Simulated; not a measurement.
Start of a relaxation of tetragonal MoSi2 (0 0 1) on zinc-blende GaSb (0 0 1) (film strained to the substrate, started from cuts of the bulks and a machine-learned relaxation; slabs Ga6Sb5 and Mo6Si16, which can lie off the formulas), prepared with a machine-learned potential:

```
CELL_PARAMETERS angstrom
      4.39298     0.00000     0.01370
      0.00000     4.39298     0.00151
     -0.62919     0.01116    33.18734
ATOMIC_POSITIONS crystal
  Ga 0.02596 0.00021 0.12610
  Ga 0.51072 0.36074 0.03380
  Ga 0.05667 0.99567 0.31372
  Ga 0.53982 0.50283 0.21965
  Ga 0.93468 0.96540 0.49937
  Ga 0.56177 0.48273 0.40709
  Sb 0.02421 0.49592 0.07699
  Sb 0.04620 0.49645 0.26668
  Sb 0.53183 0.00222 0.17242
  Sb 0.06385 0.47234 0.45597
  Sb 0.56166 0.98400 0.36097
  Mo 0.72351 0.09276 0.76586
  Mo 0.21039 0.59156 0.76583
  Si 0.67849 0.67278 0.55806
  Si 0.23241 0.03743 0.56124
  Si 0.71570 0.12633 0.60080
  Si 0.16937 0.54863 0.59630
  Mo 0.68665 0.61240 0.64007
  Mo 0.21491 0.07486 0.64140
  Si 0.72527 0.11357 0.68348
  Si 0.18901 0.57308 0.68287
  Si 0.70192 0.59573 0.72366
  Si 0.22215 0.08831 0.72380
  Si 0.71011 0.59441 0.80785
  Si 0.23394 0.09086 0.80805
  Si 0.75523 0.10416 0.84864
  Si 0.19742 0.58069 0.84862
  Mo 0.70488 0.60183 0.89090
  Mo 0.25483 0.08258 0.89138
  Si 0.77832 0.10590 0.93280
  Si 0.18664 0.57714 0.93366
  Si 0.66835 0.63131 0.97179
  Si 0.31363 0.07851 0.97310
```

The numbers are results of PBE (plane waves to 420 eV, PAW), not measurements. Spin–orbit coupling is left out; the runs are not spin-polarised. Its k-point mesh 7×7×1, Fermi–Dirac width 0.05 eV.

Held fixed: cell quantities a, b, gamma; free forces relaxed under 0.04 eV/Å.

Question: What does it relax into, and how much energy is released?

Answer: The energy falls by 1.856 eV, and the end has space group P1.

```
CELL_PARAMETERS angstrom
      4.39275    -0.00001     0.04742
      0.00000     4.39298     0.00164
     -0.37285     0.01233    32.69242
ATOMIC_POSITIONS crystal
  Ga 0.98855 0.89031 0.12341
  Ga 0.48704 0.38989 0.02550
  Ga 0.98887 0.88809 0.31373
  Ga 0.48830 0.38871 0.21859
  Ga 0.98958 0.88742 0.50684
  Ga 0.48991 0.38811 0.40894
  Sb 0.98793 0.39048 0.07527
  Sb 0.98859 0.38836 0.26615
  Sb 0.48878 0.88896 0.17100
  Sb 0.99019 0.38789 0.45710
  Sb 0.48916 0.88837 0.36133
  Mo 0.73923 0.13922 0.76614
  Mo 0.23873 0.63874 0.76614
  Si 0.68038 0.62520 0.56079
  Si 0.29384 0.15613 0.56084
  Si 0.75301 0.13762 0.60276
  Si 0.22366 0.64272 0.60295
  Mo 0.73503 0.63871 0.64350
  Mo 0.24193 0.14074 0.64353
  Si 0.74080 0.13902 0.68407
  Si 0.23652 0.64005 0.68410
  Si 0.73830 0.63915 0.72542
  Si 0.23935 0.13932 0.72543
  Si 0.73923 0.63924 0.80685
  Si 0.23909 0.13820 0.80685
  Si 0.73844 0.14057 0.84820
  Si 0.23946 0.63622 0.84818
  Mo 0.74014 0.64164 0.88874
  Mo 0.23809 0.13463 0.88877
  Si 0.73683 0.15274 0.92950
  Si 0.24191 0.62311 0.92934
  Si 0.75535 0.69355 0.97144
  Si 0.22428 0.08021 0.97154
```
